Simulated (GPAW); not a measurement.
Input and output of a self-consistent single point for Co (Fm-3m, 1 atom in the cell) (GPAW).

Level of theory: PBEsol, GPAW PAW datasets PBEsol (made by gpaw-setup) (plane waves; GPAW).

```yaml
crystal:
  lattice:
    - [0.00000, 1.73997, 1.73997]
    - [1.73997, 0.00000, 1.73997]
    - [1.73997, 1.73997, 0.00000]
  atoms:
    - { symbol: Co, position: [0.00000, 0.00000, 0.00000], spin: 3.0 }
```
(The spins are starting values, not results.)

Reference input (self-consistent single point, DFT LDA (Perdew-Wang 92), plane waves, GPAW PAW datasets LDA (gpaw-data 1.0.1)): spinpol = true; mode = pw; ecut = 800 eV; xc = LDA; kpts = 13 13 13; mesh shift (steps) = 0 0 0; occupations.name = fermi-dirac; occupations.width = 0.1 eV; nbands = -5; convergence.forces = 0.001 eV/Å; symmetry.symmorphic = false; symmetry.tolerance = 0.0005. This run's input differs from it in these lines:

```diff
@@ -15,3 +15,3 @@
             mode=PW(800),
-            xc='LDA',
+            xc='PBEsol',
             kpts=(13, 13, 13),
```

Its files differ too (potentials: GPAW PAW datasets PBEsol (made by gpaw-setup)).

Output (repeated stretches shortened):

```
     iter     time        total  log10-change:         magmom
                         energy   eigst   dens  force
iter:   1 --:--:--    -8.690515                          +3.0044
iter:   2 --:--:--    -8.900717   -1.41  -1.58           +2.2483
iter:   3 --:--:--    -8.943165   -2.38  -1.66           +1.6324
iter:   4 --:--:--    -8.952729   -3.26  -1.95           +1.6427
iter:   5 --:--:--    -8.962257   -2.68  -2.01           +1.6311
iter:   6 --:--:--    -8.961777   -3.86  -2.69           +1.6248
iter:   7 --:--:--    -8.961720c  -4.94  -3.25           +1.6235
iter:   8 --:--:--    -8.961734c  -5.28  -3.23           +1.6228
iter:   9 --:--:--    -8.961732c  -6.28  -4.28c          +1.6226
iter:  10 --:--:--    -8.961732c  -6.79  -4.26c          +1.6226
iter:  11 --:--:--    -8.961732c  -7.77c -4.39c          +1.6226
iter:  12 --:--:--    -8.961732c  -8.57c -4.81c  -infc   +1.6226
Converged after 12 iterations.

Dipole moment: (-0.000000, -0.000000, -0.000000) |e|*Ang

Total magnetic moment: (0.000000, 0.000000, 1.622608)
Local magnetic moments:
   0 Co ( 0.000000,  0.000000,  1.673830)

Energy contributions relative to reference atoms: (reference = -37868.860492)

Kinetic:         +9.346545
Potential:       -7.496716
External:        +0.000000
XC:             -10.730975
Entropy (-ST):   -0.034243
Local:           -0.063464
SIC:             +0.000000
--------------------------
Free energy:     -8.978853
Extrapolated:    -8.961732

Spin contamination: 0.060581 electrons
Showing only first 2 kpts
                      Up                     Down
 Kpt  Band  Eigenvalues  Occupancy  Eigenvalues  Occupancy
  0     2      8.23012    1.00000      9.80311    0.99999
   [... lines left out ...]
  1     5      9.42727    1.00000     11.34005    0.02652

Fermi level: 10.97975

No gap
No difference between direct/indirect transitions
Energy (eV): -8.961732

Forces in eV/Ang:
  0 Co    0.00000    0.00000    0.00000

Stress tensor:
     0.004427     0.000000    -0.000000
     0.000000     0.004427    -0.000000
    -0.000000    -0.000000     0.004427
Stress (GPa, Voigt): [ 0.7093  0.7093  0.7093 -0.     -0.      0.    ]
```

The run converged in 12 iterations. GPAW prints stress with tension positive. Against the reference run the pressure goes from -9.41 to -0.71 GPa and the size of the net moment hardly changes (1.60 to 1.62 μB/atom).

The starting cell comes from a database of computed structures (which also holds hypothetical and non-ambient phases and stackings), without a prior relaxation at this level. Its lattice was rescaled by a random factor within 2.5 % of one. With one magnetic atom in the cell only a parallel order is possible.

Cost on one core of a shared machine: roughly 40 s.
